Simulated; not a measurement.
System: GaAsO4 (P3₁21, No. 152). Method: r²SCAN (plane waves, PAW).

Settings: plane-wave cutoff 600 eV, 6×6×4 k mesh (along the axes of the cell as run), scalar-relativistic PAW data made under PBE.

Cell (relaxed at this level):

```yaml
crystal:
  lattice:
    - [4.99877, 0.00000, 0.00000]
    - [-2.49938, 4.32906, 0.00000]
    - [0.00000, 0.00000, 11.43830]
  atoms:
    - { symbol: Ga, position: [0.45104, 0.00000, 0.33333] }
    - { symbol: Ga, position: [0.00000, 0.45104, 0.66667] }
    - { symbol: Ga, position: [0.54896, 0.54896, 0.00000] }
    - { symbol: As, position: [0.44913, 0.00000, 0.83333] }
    - { symbol: As, position: [0.00000, 0.44913, 0.16667] }
    - { symbol: As, position: [0.55087, 0.55087, 0.50000] }
    - { symbol: O, position: [0.39760, 0.31753, 0.38311] }
    - { symbol: O, position: [0.68247, 0.08008, 0.71644] }
    - { symbol: O, position: [0.91992, 0.60240, 0.04978] }
    - { symbol: O, position: [0.31753, 0.39760, 0.61689] }
    - { symbol: O, position: [0.60240, 0.91992, 0.95022] }
    - { symbol: O, position: [0.08008, 0.68247, 0.28356] }
    - { symbol: O, position: [0.39703, 0.29566, 0.87172] }
    - { symbol: O, position: [0.70434, 0.10138, 0.20505] }
    - { symbol: O, position: [0.89862, 0.60297, 0.53839] }
    - { symbol: O, position: [0.29566, 0.39703, 0.12828] }
    - { symbol: O, position: [0.60297, 0.89862, 0.46161] }
    - { symbol: O, position: [0.10138, 0.70434, 0.79495] }
```

Q: Predict the Voigt–Reuss–Hill bulk modulus, Voigt–Reuss–Hill shear modulus (Hill average), Young modulus and Poisson ratio.

A: 
- Voigt–Reuss–Hill bulk modulus = 37.7 GPa
- Voigt–Reuss–Hill shear modulus (Hill average) = 22.9 GPa
- Young modulus = 57.2 GPa
- Poisson ratio = 0.247

Note: the relaxation could not lower the start's symmetry, so the cell can be a saddle point above a distorted one.

Elastic constants are with the ions relaxed.

The program is a first-principles code.
